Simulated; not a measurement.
## Si, response to strain

Consider Si in the diamond structure (space group Fd-3m, No. 227).

```
Si
1.0
    0.00000     2.72216     2.72216
    2.72216     0.00000     2.72216
    2.72216     2.72216     0.00000
Si
2
Direct
  0.00000   0.00000   0.00000
  0.25000   0.25000   0.25000
```

Cartesian axes are those of the cell as printed.

Strains are applied to the cell and any free atomic positions relax.

Calculations: r2SCAN (plane waves to 500 eV, PAW, no spin-orbit coupling).

Notes on the quantities. energy relative to the base: free energy F; pressure: mean of the normal stresses, compression positive.

```json
[
 {"change": "base", "gap character": "–", "band gap": "0.78 eV", "energy relative to the base": "0 meV/atom", "pressure": "0.00 GPa"},
 {"change": "tensor shear ε_xy = +2.00 %", "gap character": "indirect, Γ → X", "band gap": "0.42 eV", "energy relative to the base": "+8.2 meV/atom", "pressure": "0.04 GPa"},
 {"change": "tensor shear ε_xy = +1.43 %", "gap character": "indirect, Γ → Γ–X (93 % along)", "band gap": "0.56 eV", "energy relative to the base": "+4.2 meV/atom", "pressure": "0.02 GPa"},
 {"change": "tensor shear ε_xy = +0.57 %", "gap character": "indirect, Γ → Γ–X (80 % along)", "band gap": "0.72 eV", "energy relative to the base": "+0.7 meV/atom", "pressure": "0.00 GPa"},
 {"change": "tensor shear ε_xy = +0.86 %", "gap character": "indirect, Γ → k = (0.400, 0.400, 0) in the run's primitive reciprocal basis", "band gap": "0.68 eV", "energy relative to the base": "+1.5 meV/atom", "pressure": "0.00 GPa"},
 {"change": "tensor shear ε_xy = +1.71 %", "gap character": "indirect, Γ → X", "band gap": "…", "energy relative to the base": "+6.0 meV/atom", "pressure": "0.03 GPa"},
 {"change": "tensor shear ε_xy = +1.14 %", "gap character": "indirect, Γ → Γ–X (93 % along)", "band gap": "…", "energy relative to the base": "+2.7 meV/atom", "pressure": "0.01 GPa"},
 {"change": "tensor shear ε_xy = +0.29 %", "gap character": "indirect, Γ → Γ–X (80 % along)", "band gap": "0.75 eV", "energy relative to the base": "+0.2 meV/atom", "pressure": "0.00 GPa"}
]
```

**Question.** Complete the table.

**Answer.** 
- tensor shear ε_xy = +1.71 %, band gap: 0.49 eV
- tensor shear ε_xy = +1.14 %, band gap: 0.62 eV

Whether these cells are dynamically stable was not tested. Labels are those of the standard path for the cell's own space group.

The program is a first-principles code.
